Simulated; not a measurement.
Band structure of LaF3 (P1, 8 atoms in the cell).

```
CELL_PARAMETERS angstrom
      4.14986     0.00000     0.00000
     -2.07493     3.59388     0.00000
      0.00000     0.00000     7.32650
ATOMIC_POSITIONS crystal
  La 0.67502 0.33867 0.74898
  La 0.32556 0.66049 0.25274
  F  0.33948 0.66588 0.92161
  F  0.66892 0.34383 0.08173
  F  0.66401 0.34068 0.41923
  F  0.33483 0.66389 0.57677
  F  0.99961 0.00052 0.24882
  F  0.99256 0.98602 0.75012
```

Method of the run: PBEsol, PAW files made with PBE (plane waves).

Settings: basis.ecutwfc = 420 eV; kpoints.mp_grid.grid = 4 4 2; hamiltonian.xc = pbesol; hamiltonian.pseudopotentials = {kind: paw} (an earlier, softer set of the program's PAW files); scf.occupations.method = fermi_dirac; scf.occupations.width = 0.05 eV; kpoints.band_path.npoints = 8.

The starting cell comes from a database of computed structures (which also holds hypothetical and non-ambient phases and stackings), without a prior relaxation at this level. Its atoms were displaced at random from the sites of space group no. 194.

Task: Predict the gap along the standard path and the places of the band edges.

Result: The gap along the path is 5.87 eV, from Γ to a point between L and H; the smallest direct gap on it is 5.98 eV. Another conduction valley lies within 0.1 eV, so the order of the valleys is not sure.

Levels in eV from the top of the valence band on the path, bands 29 to 36:
```
point     29     30     31     32    33    34    35    36
-----  -----  -----  -----  -----  ----  ----  ----  ----
Γ      -0.72  -0.43  -0.37   0.00  5.98  5.98  5.99  5.99
M      -0.66  -0.54  -0.48  -0.27  5.91  5.95  5.96  6.00
K      -0.61  -0.49  -0.38  -0.25  5.87  5.97  5.98  6.00
A      -0.64  -0.58  -0.46  -0.40  5.97  5.97  5.99  6.00
L      -0.76  -0.69  -0.56  -0.54  5.92  5.96  5.99  6.00
H      -0.74  -0.70  -0.52  -0.33  5.87  5.98  5.98  6.00
```

Keys are those of the program.
